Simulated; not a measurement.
ZnS under load (space group P6_3mc), the program with PBE with spin-orbit coupling, rigid bands. Condition of this run: biaxial stress in the c plane of -4 GPa (compression positive) (the target of the relaxation). Band gap 2.10 eV, N_c = 1.90e18 cm⁻³ and N_v = 2.02e19 cm⁻³ at 300 K, conductivity masses along z (a = (3.89, 0.00, 0.00) Å; b = (-1.94, 3.37, 0.00) Å; c = (0.00, 0.00, 6.11) Å) of 0.183 mₑ (electrons) and 0.390 mₑ (holes). Take k_BT = 0.02585 eV.

Question: A film of it is 3 nm thick, with its normal along the direction named. Estimate the confinement energies in an infinite well.

Answer: ħ²π²/(2m t²) = 0.376 eV·nm²/(m/mₑ × t²) gives 228 meV for electrons and 107 meV for holes, so the gap would widen to about 2.44 eV. Finite barriers and nonparabolic bands lower this, and with several valleys or bands the heaviest mass along the normal sets the lowest level, not this average.

Question: Find the intrinsic carrier density and the intrinsic Fermi level.

Answer: n_i = √(N_c N_v) exp(−E_g/2k_BT) = 6.20e18 × exp(−40.62) = 1.4e1 cm⁻³. The level lies (k_BT/2) ln(N_v/N_c) = 31 meV from mid-gap (positive towards the conduction band). Each 0.1 eV added to the gap lowers n_i by a factor of 6.9.

Question: What thermal injection velocity √(2k_BT/πm) limits a ballistic channel along the direction named?

Answer: 1.26e7 cm/s for electrons and 8.62e6 cm/s for holes, a ratio of √(m_h/m_e) = 1.46, for dilute carriers.

Rigid bands with the computed gap; masses take one relaxation time for all states. Geometry: cell and atoms relaxed with PBEsol.
